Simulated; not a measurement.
SnTe under a change: biaxial strain −1.25 %, plane normal [111], relaxed out of plane

The reference is SnTe in the rock salt structure (space group Fm-3m, No. 225; a = 6.2891 Å). Axes: x, y, z lie along the cube axes.

Perturbation: compressive biaxial strain of 1.25 % in the plane normal to [111], as in epitaxy on a mismatched substrate; the out-of-plane cell vector relaxes, while symmetry holds the atoms at inversion centres.

Computed with PBEsol (plane waves to 420 eV, PAW, no spin-orbit coupling). Settings: 13×13×13 k-points, 0.05 eV Fermi–Dirac smearing.

The volume per atom decreases by 0.38 Å³ to 30.71 Å³ and the space group changes from Fm-3m (No. 225) to R-3m (No. 166). The shortest interatomic distance falls by 0.0124 Å to 3.132 Å and the energy rises by 2.1 meV/atom. The pressure (mean of the normal stresses, compression positive) goes from zero to 0.6 GPa and the band gap changes from 0.16 eV to zero (uncertain: the edges found look like a band crossing or inverted bands; the base alone). The out-of-plane strain comes out as +1.29 % (rough) and the mean in-plane stress (compression positive) amounts to +0.9 GPa (rough).

Final structure (turned so that z lies along the plane normal):

```
CELL_PARAMETERS angstrom
      4.39149     0.00000     0.00000
      2.19574     3.80314     0.00000
      2.19574    -1.26771     3.67789
ATOMIC_POSITIONS crystal
  Sn 0.00000 0.00000 0.00000
  Te 0.00000 0.50000 0.50000
```

Without a gap, meshes like the base's 13×13×13 leave anisotropic stresses uncertain by several tenths of a GPa, and small strain energies with them. With Te present, leaving out spin-orbit coupling can change the band edges. No phonon test of stability was made, and a polar shift of Sn against Te, as in SnTe's low-temperature rhombohedral phase, was not tried. All final runs are without spin polarisation. A zero or small gap of SnTe can be the functional's error rather than a property of the material.

The program is an electronic-structure code.
